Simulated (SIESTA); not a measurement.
**Variants of one calculation on SrAl2 (P4/nmm, 6 atoms in the cell)**

```xyz
6
Lattice="4.4655 0.0000 0.0000 0.0000 4.4655 0.0000 0.0000 0.0000 7.9013" Properties=species:S:1:pos:R:3 pbc="T T T"
Sr     2.2327     0.0000     2.5720
Sr     0.0000     2.2327     5.3293
Al     0.0000     0.0000     0.0000
Al     2.2327     2.2327     0.0000
Al     0.0000     2.2327     1.5968
Al     2.2327     0.0000     6.3045
```

Base run A: LDA PW92, numerical atomic orbitals DZP, PseudoDojo LDA standard norm-conserving potentials (rewritten from UPF to PSML) in SIESTA, self-consistent single point.

Its settings: XC.functional = LDA; XC.authors = PW92; potentials = PseudoDojo LDA standard; PAO.BasisSize = DZP; PAO.EnergyShift = 0.005 Ry; MeshCutoff = 300 Ry; kgrid.MonkhorstPack = 5 5 3; OccupationFunction = MP; OccupationMPOrder = 1; ElectronicTemperature = 200 meV; MaxSCFIterations = 150; SCF.Mixer.Method = Broyden; SCF.Mixer.Weight = 0.25; SCF.Mixer.History = 6; SCF.DM.Tolerance = 1.0E-05.

The starting cell comes from a database of computed structures (which also holds hypothetical and non-ambient phases and stackings), without a prior relaxation at this level. The DZP basis has no d orbitals on Sr, so the absolute pressures, and even their sign, can be off; the changes between functionals in this same basis are more telling.

Run A gave: pressure (GPa) 1.57; largest force (eV/Å) 0.279.

Runs:
- B: XC.functional: LDA → GGA; XC.authors: PW92 → PBEsol; pseudopotentials: PseudoDojo LDA standard → PseudoDojo PBEsol standard [GGA PBEsol]
- C: XC.functional: LDA → GGA; XC.authors: PW92 → BLYP; pseudopotentials: PseudoDojo LDA standard → PseudoDojo PBE standard [GGA BLYP]

Task: What does run B change against A?

Result: The pressure goes from 1.57 to 2.99 GPa and the largest force goes from 0.279 to 0.222 eV/Å.

Task: What does run C change against A?

Result: The pressure goes from 1.57 to 6.54 GPa and the largest force goes from 0.279 to 0.345 eV/Å.

| run | pressure (GPa) | largest force (eV/Å) |
|---|---|---|
| A | 1.57 | 0.279 |
| B | 2.99 | 0.222 |
| C | 6.54 | 0.345 |

Left out of this page: 5 runs of the series held back from this collection.
